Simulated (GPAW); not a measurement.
Worked example: relaxation of cell and atoms of H4BrN (P-43m, 6 atoms in the cell) in GPAW.

Level of theory: PBEsol, GPAW PAW datasets PBEsol (made by gpaw-setup) (plane waves; GPAW 25.7.0).

```
CELL_PARAMETERS angstrom
      4.00010     0.00000     0.00000
      0.00000     4.00010     0.00000
      0.00000     0.00000     4.00010
ATOMIC_POSITIONS crystal
  H  0.14921 0.14921 0.85079
  H  0.14921 0.85079 0.14921
  H  0.85079 0.85079 0.85079
  H  0.85079 0.14921 0.14921
  Br 0.50000 0.50000 0.50000
  N  0.00000 0.00000 0.00000
```

Reference input (self-consistent single point, DFT PBEsol, plane waves, GPAW PAW datasets PBEsol (made by gpaw-setup)): mode = pw; ecut = 950 eV; xc = PBEsol; kpts = 4 4 4; mesh shift (steps) = 0 0 0; occupations.name = fermi-dirac; occupations.width = 0 eV; nbands = -4; convergence.bands = -2; symmetry.symmorphic = false; symmetry.tolerance = 0.0005; maxiter = 120. This run's input differs from it in these lines:

```diff
@@ -1,2 +1,4 @@
 from ase import Atoms
+from ase.filters import FrechetCellFilter
+from ase.optimize import BFGS
 from ase.units import GPa
@@ -21,3 +23,3 @@
             nbands=-4,
-            convergence={'bands': -2},
+            convergence={'density': 1e-05, 'bands': -2},
             symmetry={'symmorphic': False, 'tolerance': 0.0005},
@@ -27,2 +29,10 @@
 atoms.calc = calc
+
+target = FrechetCellFilter(atoms)
+
+opt = BFGS(target, logfile='-')
+converged = opt.run(fmax=0.03, steps=40)
+print('Relaxation converged:', converged)
+print('Cell:', atoms.cell.cellpar().round(4))
+print(atoms.get_scaled_positions().round(5))
```

The program printed (abridged):

```
     iter     time        total  log10-change:
                         energy   eigst   dens
iter:   1 --:--:--   -29.117664   +0.83
iter:   2 --:--:--   -28.814472   -0.12  -0.79
iter:   3 --:--:--   -27.653080   -0.22  -0.83
iter:   4 --:--:--   -27.670501   -0.56  -1.11
iter:   5 --:--:--   -27.636643   -0.94  -1.13
iter:   6 --:--:--   -27.606792   -0.96  -1.61
iter:   7 --:--:--   -27.595046   -1.29  -1.73
iter:   8 --:--:--   -27.595080   -1.78  -2.17
iter:   9 --:--:--   -27.595367c  -2.35  -2.56
iter:  10 --:--:--   -27.594984c  -2.56  -2.51
iter:  11 --:--:--   -27.594981c  -2.93  -3.71
iter:  12 --:--:--   -27.594981c  -3.05  -3.73
iter:  13 --:--:--   -27.594985c  -3.56  -3.76
iter:  14 --:--:--   -27.594982c  -3.99  -3.71
iter:  15 --:--:--   -27.594982c  -4.08  -3.89
iter:  16 --:--:--   -27.594982c  -4.89  -4.04
iter:  17 --:--:--   -27.594982c  -5.26  -4.30
iter:  18 --:--:--   -27.594982c  -5.39  -5.18c
iter:  19 --:--:--   -27.594982c  -5.98  -5.49c
iter:  20 --:--:--   -27.594982c  -6.21  -5.53c
iter:  21 --:--:--   -27.594982c  -6.46  -5.70c
iter:  22 --:--:--   -27.594982c  -6.94  -5.70c
iter:  23 --:--:--   -27.594982c  -7.23  -5.78c
iter:  24 --:--:--   -27.594982c  -7.49c -5.95c
Converged after 24 iterations.

Dipole moment: (0.000000, 0.000000, 0.000000) |e|*Ang

Energy contributions relative to reference atoms: (reference = -72380.304305)

Kinetic:        +30.479665
Potential:      -34.137763
External:        +0.000000
XC:             -24.081600
Entropy (-ST):   +0.000000
Local:           +0.144716
SIC:             +0.000000
--------------------------
Free energy:    -27.594982
Extrapolated:   -27.594982

Showing only first 2 kpts
 Kpt  Band  Eigenvalues  Occupancy
  0     6      0.23444    2.00000
  0     7      0.23444    2.00000
  0     8      4.40367    0.00000
  0     9     10.04254    0.00000

  1     6      0.16857    2.00000
  1     7      0.16857    2.00000
  1     8      5.67855    0.00000
  1     9      8.33164    0.00000

Fermi level: 2.35721

Gap: 4.093 eV
Transition (v -> c):
   [... lines left out ...]
Direct gap: 4.169 eV
Atomic positions and initial magnetic moments
Free energy:    -27.605944
Fermi level: 2.33089
Gap: 4.085 eV
Direct gap: 4.152 eV
Atomic positions and initial magnetic moments
Free energy:    -27.608978
Fermi level: 2.31036
Gap: 4.079 eV
   [... lines left out ...]
  5 N     0.00000    0.00000    0.00000

BFGS:    8 --:--:--      -27.611555        0.025123
Relaxation converged: True
Cell: [ 3.9658  3.9658  3.9658 90.     90.     90.    ]
[[0.1527 0.1527 0.8473]
 [0.1527 0.8473 0.1527]
 [0.8473 0.8473 0.8473]
 [0.8473 0.1527 0.1527]
 [0.5    0.5    0.5   ]
 [0.     0.     0.    ]]
Energy (eV): -27.611555
Stress (GPa, Voigt): [ 0.0709  0.0709  0.0709 -0.      0.      0.    ]
```

The run converged. GPAW prints stress with tension positive. 

Summary of the result:
```
Quantity                                                                                                                    Result
-------------------------------------------------------  -------------------------------------------------------------------------
Free energy E − TS (from the program's reference atoms)                                                                -27.6116 eV
Top of the valence band (on the code's own zero)                                                                           0.42 eV
Gap on the k-point mesh                                                                                                    4.19 eV
Largest force (vector length)                                                                                           0.025 eV/Å
Final cell                                               a = 3.966 Å, b = 3.966 Å, c = 3.966 Å, α = 90.00°, β = 90.00°, γ = 90.00°
Final volume per atom                                                                                                     10.40 Å³
Relaxation steps                                                                                                                 8
```

At such cutoffs GPAW's stress carries a finite-basis (Pulay) error, which enters relaxed cells too; its log prints stress with tension positive.

The starting cell comes from a database of computed structures (which also holds hypothetical and non-ambient phases and stackings), without a prior relaxation at this level. The relaxation keeps the symmetry of its start, so its end need not be a minimum.

Cost on one core of a shared machine: roughly 3 min.
